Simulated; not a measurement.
Terminations of the (100) surface of rock-salt TiN, measured from the surface 'clean 1x1'. Atoms come from or go to: B: alpha boron, Cr: bcc Cr, antiferromagnetic, Mg: hcp Mg, Mo: bcc Mo, N: ½ N2(g), Ni: fcc Ni, ferromagnetic, Pt: fcc Pt, S: ⅛ S8(g), Sc: hcp Sc, Ti: hcp Ti. ΔE is the energy of forming the row's surface from that one (negative: more stable at these reservoirs); the vacuum level's shift is aligned on the shared bottom. No zero-point or thermal terms. These are constructed structures in small cells; real faces may alloy, dewet or reconstruct in larger ones, and not all known structures of the face are among them. Slabs of about 13 Å, Fermi-Dirac smearing of 0.1 eV. Bottom of the slabs: a bare face, its two planes held. Relaxed from the named starts with such symmetry as they have, on meshes of like density; energies extrapolated to zero smearing; spin only where a row says so; no spin-orbit coupling, no U. Brackets mark spin-polarised runs, whose order is one that fits the cell. A dash marks a value that is undefined for that row (no clear gap, or no work function of a gapped slab) or was not read reliably on its mesh.

Computed with PBE (plane waves to 420 eV, PAW).

| surface | atoms added per 1x1 | ΔE per 1x1 (eV) | shift of the vacuum level (eV) | work function (eV) |
|---|---|---|---|---|
| half the N sites of the top plane empty, c(2x2) | -0.5 N | 1.73 | 0.52 | 3.45 |
| S on all N sites of the top plane (1 S–Ti bonds broke) | -1 N, +1 S | 0.52 | 1.65 | 4.58 |
| a layer of Ni, one atom over each Ti [spin start, no net moment] | +1 Ni | 1.98 | 1.26 | 4.18 |
| Mo on all Ti sites of the top plane | +1 Mo, -1 Ti | 3.02 | 0.59 | 3.58 |
| B on all N sites of the top plane | +1 B, -1 N | 2.92 | 2.45 | 5.38 |
| S on all N sites of the second plane (1 N–Ti, 1 S–Ti, 1 Ti–Ti bonds broke) | -1 N, +1 S | 1.79 | 0.44 | 3.36 |
| Cr on half the Ti sites of the top plane, c(2x2) [spin, 2.7 μB a cell] | +0.5 Cr, -0.5 Ti | 1.42 | 0.46 | 3.42 |
| half the Ti sites of the top plane empty, c(2x2) | -0.5 Ti | 2.48 | 1.24 | 4.14 |
| a layer of Pt, one atom over each N | +1 Pt | ___ | 2.42 | 5.36 |
| Mg on all Ti sites of the top plane | +1 Mg, -1 Ti | ___ | -0.24 | 2.65 |
| a layer of Pt, one atom over each Ti | +1 Pt | ___ | 1.74 | 4.65 |
| Sc on all Ti sites of the top plane | +1 Sc, -1 Ti | -0.32 | -0.69 | 2.24 |

Fill in the missing entries.


- a layer of Pt, one atom over each N, ΔE per 1x1 (eV): 1.02
- Mg on all Ti sites of the top plane, ΔE per 1x1 (eV): 1.56
- a layer of Pt, one atom over each Ti, ΔE per 1x1 (eV): 0.77
